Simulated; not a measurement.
PbTe (rock salt type) under epitaxial strain on (001)

In-plane vectors held, the normal and the atoms relaxed at PBE; strains carry about 0.1 % of mesh error. Materials are held in the type named, stable or not.

Methods: PBE (plane waves to 420 eV, PAW); r2SCAN (plane waves to 500 eV, PAW); PBE with spin-orbit coupling (plane waves to 420 eV, PAW); HSE06 (plane waves to 420 eV, PAW); HSE06 with spin-orbit coupling (plane waves to 420 eV, PAW). Geometries and values that name no level are of the first. Values not marked SOC have no spin–orbit coupling. HSE06 ran on meshes of its own (5×5×3, 4×4×3); its edges and gaps are taken over the mesh and over extra points off it, mostly where PBE has its edges.

```tsv
in-plane lattice of	strain a1 (%)	strain a2 (%)	strain along the normal (%)	PBE gap (eV)	HSE06 gap (eV)	HSE06+SOC gap (eV)
PbSe -1 %	-6.28	-6.28	+0.60	0.28	0.60	0.27
SnTe -3 %	-5.35	-5.35	+0.52	0.40	0.74	0.15
PbSe	-5.33	-5.33	+0.52	0.41	0.75	0.15
PbSe +1 %	-4.39	-4.39	+0.44	0.52	0.87	0.04
PbTe -3 %	-3.00	-3.00	+0.33	0.66	1.03	0.09
PbSe +3 %	-2.49	-2.49	+0.28	0.70	1.07	0.13
SnTe	-2.42	-2.42	+0.27	0.70	1.08	0.13
BaS	-2.14	-2.14	+0.23	0.72	1.10	0.15
SnTe +1 %	-1.45	-1.45	+0.16	0.76	1.15	0.20
PbTe +1 %	+1.00	+1.00	-0.12	0.86	1.26	0.31
PbTe +2 %	+2.00	+2.00	-0.24	0.87	1.28	0.34
SrTe	+2.30	+2.30	-0.26	0.87	1.29	0.35
PbTe +3 %	+3.00	+3.00	-0.39	0.87	1.29	0.36
SrTe +3 %	+5.36	+5.36	-0.72	0.84	1.27	0.36
```
